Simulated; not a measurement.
**PbF2: energy against strain**

PbF2 (fluorite, Fm-3m, 18.007 Å³/atom at rest) under an equal strain ε in the (111) plane with the normal axis free, as in a coherent film. PBE in a plane-wave DFT program (PAW, default set), 420 eV, 10×10×10 Γ-centred mesh, Fermi-Dirac smearing 0.05 eV; ions are relaxed within the symmetry of each cell.

Here s stands for strain and y for E less E0.

```
strain (%)  E less E0 (meV/atom)
----------  --------------------
-2.50                          ?
-1.25                       1.57
-0.83                       0.67
-0.42                       0.17
0.00                        0.00
0.42                        0.17
0.83                        0.64
1.25                        1.46
```

Problem. Fit y against s with a parabola, and predict the withheld value at s = -2.50.

Solution. Least squares gives y = -0.004 - 0.0334·s + 0.9701·s². Residuals (row less fit): 0.016, -0.022, -0.011, 0.004, 0.017, 0.003, -0.010; standard error 0.018 (degrees of freedom: 4). Twice the quadratic coefficient over the volume, 2 × 0.9701 meV × 10⁴ × 0.1602 / 18.007 Å³, is twice the biaxial elastic modulus of this plane = 173 ± 2 GPa. At the withheld row, y = -0.004 - 0.0334 × (-2.50) + 0.9701 × (-2.50)² = 6.143 meV/atom. The calculation gives 6.33 meV/atom, 0.187 meV/atom above the prediction (3.0 % of the range of y in the table). The row lies outside the fitted rows, so this is an extrapolation. From the scatter of the fitted rows alone, a prediction at this place has a standard error of 0.069 meV/atom, so the miss is 2.7 times that.

One order more, fitted to all 13 runs of the series, follows each within 0.02, so the miss is the next term of a smooth law. PbF2 is here the β form. Rows are the converged runs of the series near zero and its far end; series whose fitted rows scatter by over a few per cent of the range, as at a crossing or softening among them, aren't shown in this form. Most that stay on the fit to the last digits aren't either.
